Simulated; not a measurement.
Base system: BaF2 (space group P6_3/mmc, No. 194; a = 4.358 Å, c = 5.996 Å; a cell from a computed database, its experimental status unchecked).

Now apply this change: hydrostatic tension (pressure −2 GPa).

Levels (PAW): PBEsol (420 eV, without spin-orbit coupling); HSE06 (420 eV, without spin-orbit coupling).

The geometry is relaxed with PBEsol.

PBEsol band gap: 6.03 eV

Q: Predict the band gap from HSE06.

A: The band gap increases by 2.20 eV, from 6.03 eV to 8.23 eV.

Single points use the geometry relaxed with PBEsol. Load acts through the strain it causes; cell and atoms are relaxed under it. Whether these cells are dynamically stable was not tested.
